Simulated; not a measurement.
## Energy of the reaction between neutral defects in C (diamond, Fd-3m): levels of theory

Subject: the energy of the reaction between neutral defects in C (diamond, Fd-3m). Reaction: cell B + cell C → cell A + 216 C (diamond). The sign is products less reactants.

A: a supercell of 216 sites of C (diamond, Fd-3m) with one empty C site amid 4 N; four times N on a C site (3 C at 1.47 Å); the closest two of these centres are 1.7 Å apart, the farthest 2.7 Å; spin state with PBE: run without spin.

B: a supercell of 216 sites of C (diamond, Fd-3m) with two times N on a C site (3 C at 1.45 Å); the closest two of these centres are 2.2 Å apart; spin state with PBE: run without spin.

C: a supercell of 216 sites of C (diamond, Fd-3m) with one empty C site amid 2 N and 2 C; two times N on a C site (3 C at 1.48 Å); the closest two of these centres are 1.7 Å apart, the farthest 2.8 Å; spin state with PBE: run without spin.

Setting: static, neutral cells (PAW) whose structures rest at the PBE level. The program runs with its default PAW set. Other levels take these structures. The lattices are those relaxed with PBE, so at other levels the solids can be strained, which adds to the spread. Larger cells are relaxed from a start prepared with the learned potential CHGNet, on a coarser mesh till forces fall under 0.03 eV/Å, which some starts already meet. A dispersion term (D3(BJ), or D4 for r2SCAN) was computed beside these levels and is taken off wherever the name lacks it. The PAW files were made for PBE and serve at the other functionals too. Space groups of crystals are read within 0.01 Å. Cell A has symmetry P-43m within 0.02 Å and got no random move, so less symmetric positions, which may lie lower, weren't tried. Cell B has symmetry R-3m within 0.02 Å and got no random move, so less symmetric positions, which may lie lower, weren't tried. Cell C has symmetry Cmm2 within 0.02 Å and got no random move, so less symmetric positions, which may lie lower, weren't tried.

```json
[
 {"Functional": "PBE", "value (eV)": "-5.27"},
 {"Functional": "PBE+D3(BJ)", "value (eV)": "-5.20"},
 {"Functional": "r2SCAN+D4", "value (eV)": "[?]"}
]
```

Q: Fill in the missing entries.

A: 
- r2SCAN+D4, value (eV): -5.44

The levels shown span 0.24 eV, from r2SCAN+D4 (-5.44) to PBE+D3(BJ) (-5.20).
